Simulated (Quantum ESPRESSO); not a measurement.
A self-consistent single point of Ni2Ge (P6_3/mmc, 6 atoms in the cell) with Quantum ESPRESSO

Level of theory: PBEsol, PSlibrary ultrasoft (PBE) pseudopotentials (plane waves; Quantum ESPRESSO 7.5).

Input:

```fortran
&control
 calculation = 'scf'
 prefix = 'pwscf'
 outdir = './tmp/'
 pseudo_dir = './'
 verbosity = 'high'
 tprnfor = .true.
 tstress = .true.
/
&system
 ibrav = 4
 A = 3.9798102527
 C = 5.0238800000
 nat = 6
 ntyp = 2
 ecutwfc = 50
 ecutrho = 300
 occupations = 'smearing'
 smearing = 'gauss'
 degauss = 0.019992
 input_dft = 'pbesol'
/
&electrons
 conv_thr = 1.0d-9
 mixing_beta = 0.5
/
ATOMIC_SPECIES
Ni    58.6934  Ni.pbe-n-rrkjus_psl.1.0.0.UPF
Ge    72.6300  Ge.pbe-n-rrkjus_psl.1.0.0.UPF
ATOMIC_POSITIONS angstrom
Ni    1.9899051264    1.1488722604    1.2559700000
Ni    0.0000000000    2.2977445207    3.7679100000
Ni    0.0000000000    0.0000000000    0.0000000000
Ni    0.0000000000    0.0000000000    2.5119400000
Ge    1.9899051264    1.1488722604    3.7679100000
Ge    0.0000000000    2.2977445207    1.2559700000
K_POINTS automatic
9 9 6  0 0 0
```

Output (repeated stretches shortened):

```
     file Ni.pbe-n-rrkjus_psl.1.0.0.UPF: wavefunction(s)  3D renormalized
     G-vector sticks info
     --------------------
     sticks:   dense  smooth     PW     G-vecs:    dense   smooth      PW
     Sum        1159     769    241                40871    22171    3611

     bravais-lattice index     =            4
     lattice parameter (alat)  =       7.5208  a.u.
     unit-cell volume          =     465.0410 (a.u.)^3
     number of atoms/cell      =            6
     number of atomic types    =            2
     number of electrons       =        48.00
     number of Kohn-Sham states=           29
     kinetic-energy cutoff     =      50.0000  Ry
     charge density cutoff     =     300.0000  Ry
     scf convergence threshold =      1.0E-09
     mixing beta               =       0.5000
     number of iterations used =            8  plain     mixing
     Exchange-correlation= PBESOL
                           (   1   4  10   8   0   0   0)

     crystal axes: (cart. coord. in units of alat)
               a(1) = (   1.000000   0.000000   0.000000 )
               a(2) = (  -0.500000   0.866025   0.000000 )
               a(3) = (   0.000000   0.000000   1.262342 )

     reciprocal axes: (cart. coord. in units 2 pi/alat)
               b(1) = (  1.000000  0.577350 -0.000000 )
               b(2) = (  0.000000  1.154701  0.000000 )
               b(3) = (  0.000000 -0.000000  0.792179 )

     ./Ni.pbe-n-rrkjus_psl.1.0.0.UPF
     Pseudo is Ultrasoft + core correction, Zval = 10.0
     Using radial grid of 1195 points,  6 beta functions with:
     Q(r) pseudized with 0 coefficients

     ./Ge.pbe-n-rrkjus_psl.1.0.0.UPF
     Pseudo is Ultrasoft + core correction, Zval =  4.0
     Using radial grid of 1207 points,  4 beta functions with:
     Q(r) pseudized with 0 coefficients

     atomic species   valence    mass     pseudopotential
     Ni               10.00    58.69340     Ni( 1.00)
     Ge                4.00    72.63000     Ge( 1.00)

     24 Sym. Ops., with inversion, found (12 have fractional translation)

     point group D_6h(6/mmm)
     there are 12 classes
   Cartesian axes

     site n.     atom                  positions (alat units)
         1        Ni     tau(   1) = (   0.5000000   0.2886751   0.3155854  )
         2        Ni     tau(   2) = (   0.0000000   0.5773503   0.9467562  )
         3        Ni     tau(   3) = (   0.0000000   0.0000000   0.0000000  )
         4        Ni     tau(   4) = (   0.0000000   0.0000000   0.6311708  )
         5        Ge     tau(   5) = (   0.5000000   0.2886751   0.9467562  )
         6        Ge     tau(   6) = (   0.0000000   0.5773503   0.3155854  )

   Crystallographic axes

     site n.     atom                  positions (cryst. coord.)
         1        Ni     tau(   1) = (  0.6666667  0.3333333  0.2500000  )
         2        Ni     tau(   2) = (  0.3333333  0.6666667  0.7500000  )
         3        Ni     tau(   3) = (  0.0000000  0.0000000  0.0000000  )
         4        Ni     tau(   4) = (  0.0000000  0.0000000  0.5000000  )
         5        Ge     tau(   5) = (  0.6666667  0.3333333  0.7500000  )
         6        Ge     tau(   6) = (  0.3333333  0.6666667  0.2500000  )

     number of k points=    48  Gaussian smearing, width (Ry)=  0.0200
                       cart. coord. in units 2pi/alat
        k(    1) = (   0.0000000   0.0000000   0.0000000), wk =   0.0041152
        k(    2) = (   0.0000000   0.0000000   0.1320298), wk =   0.0082305
        k(    3) = (   0.0000000   0.0000000   0.2640595), wk =   0.0082305
   [... 45 lines left out ...]

     Dense  grid:    40871 G-vectors     FFT dimensions: (  45,  45,  54)

     Smooth grid:    22171 G-vectors     FFT dimensions: (  36,  36,  48)

     Initial potential from superposition of free atoms

     starting charge      47.9975, renormalised to      48.0000

     Self-consistent Calculation

     iteration #  1     ecut=    50.00 Ry     beta= 0.50
     Davidson diagonalization with overlap

---- Real-time Memory Report at c_bands before calling an iterative solver
           176 MiB given to the printing process from OS
            96 MiB allocation reported by mallinfo(arena+hblkhd)
------------------
     ethr =  1.00E-02,  avg # of iterations =  2.6

     total energy              =    -423.92418857 Ry
     estimated scf accuracy    <       0.59676706 Ry

     iteration #  2     ecut=    50.00 Ry     beta= 0.50
     Davidson diagonalization with overlap

---- Real-time Memory Report at c_bands before calling an iterative solver
           266 MiB given to the printing process from OS
           131 MiB allocation reported by mallinfo(arena+hblkhd)
------------------
     ethr =  1.24E-03,  avg # of iterations =  3.1

     total energy              =    -424.04165192 Ry
     estimated scf accuracy    <       1.88073531 Ry

     iteration #  3     ecut=    50.00 Ry     beta= 0.50
     Davidson diagonalization with overlap

---- Real-time Memory Report at c_bands before calling an iterative solver
           267 MiB given to the printing process from OS
           132 MiB allocation reported by mallinfo(arena+hblkhd)
------------------
     ethr =  1.24E-03,  avg # of iterations =  2.0

     total energy              =    -424.24830442 Ry
     estimated scf accuracy    <       0.03038096 Ry

   [... 12 blocks of this kind left out ...]

     iteration # 16     ecut=    50.00 Ry     beta= 0.50
     Davidson diagonalization with overlap

---- Real-time Memory Report at c_bands before calling an iterative solver
           272 MiB given to the printing process from OS
           136 MiB allocation reported by mallinfo(arena+hblkhd)
------------------
     ethr =  2.21E-11,  avg # of iterations =  4.9

     total energy              =    -424.26605568 Ry
     estimated scf accuracy    <       0.00000001 Ry

     iteration # 17     ecut=    50.00 Ry     beta= 0.50
     Davidson diagonalization with overlap

---- Real-time Memory Report at c_bands before calling an iterative solver
           272 MiB given to the printing process from OS
           136 MiB allocation reported by mallinfo(arena+hblkhd)
------------------
     ethr =  2.17E-11,  avg # of iterations =  1.1

     End of self-consistent calculation

          k = 0.0000 0.0000 0.0000 (  2763 PWs)   bands (ev):

     0.4276   4.5448   7.1020   8.6141   8.6141   9.7357   9.7357   9.9449
    10.1156  10.1156  10.5053  10.5053  11.6253  11.6253  11.8074  12.2774
    12.2774  12.3056  12.3056  12.4069  12.9431  12.9431  13.6734  15.6127
    16.2396  16.2396  16.3805  16.3805  16.6958

     occupation numbers
     1.0000   1.0000   1.0000   1.0000   1.0000   1.0000   1.0000   1.0000
     1.0000   1.0000   1.0000   1.0000   1.0000   1.0000   1.0000   1.0000
     1.0000   1.0000   1.0000   1.0000   0.9990   0.9990   0.2425   0.0000
     0.0000   0.0000   0.0000   0.0000   0.0000

          k = 0.0000 0.0000 0.1320 (  2811 PWs)   bands (ev):

     0.5904   3.9331   7.6448   8.6498   8.6498   9.5277   9.5277   9.9770
    10.2725  10.2725  10.5062  10.5062  11.7179  11.7240  11.7240  12.2803
    12.2803  12.2945  12.2945  12.4387  12.8678  12.8678  13.8827  15.6995
    16.0571  16.2945  16.2945  16.5612  16.5612

     occupation numbers
     1.0000   1.0000   1.0000   1.0000   1.0000   1.0000   1.0000   1.0000
     1.0000   1.0000   1.0000   1.0000   1.0000   1.0000   1.0000   1.0000
     1.0000   1.0000   1.0000   1.0000   0.9998   0.9998   0.0370   0.0000
     0.0000   0.0000   0.0000   0.0000   0.0000

   [... 46 blocks of this kind left out ...]

     the Fermi energy is    13.5391 ev

!    total energy              =    -424.26605568 Ry
     estimated scf accuracy    <          7.3E-10 Ry
     smearing contrib. (-TS)   =      -0.00934189 Ry
     internal energy E=F+TS    =    -424.25671379 Ry

     The total energy is F=E-TS. E is the sum of the following terms:
     one-electron contribution =     -67.30987426 Ry
     hartree contribution      =      99.68833510 Ry
     xc contribution           =    -179.03411115 Ry
     ewald contribution        =    -277.60106348 Ry

     convergence has been achieved in  17 iterations

     Forces acting on atoms (cartesian axes, Ry/au):

     atom    1 type  1   force =     0.00000000   -0.00000000   -0.00000000
   [... zero for the other atoms too ...]

     Total force =     0.000000     Total SCF correction =     0.000000

          total   stress  (Ry/bohr**3)                   (kbar)     P=        8.02
   0.00007484   0.00000000  -0.00000000           11.01        0.00       -0.00
   0.00000000   0.00007484  -0.00000000            0.00       11.01       -0.00
  -0.00000000  -0.00000000   0.00001388           -0.00       -0.00        2.04

   JOB DONE.
```

The run converged in 17 iterations.

The starting cell comes from a database of computed structures (which also holds hypothetical and non-ambient phases and stackings), without a prior relaxation at this level. Spin polarisation is off.

Cost on one core of a shared machine: roughly 3 min.
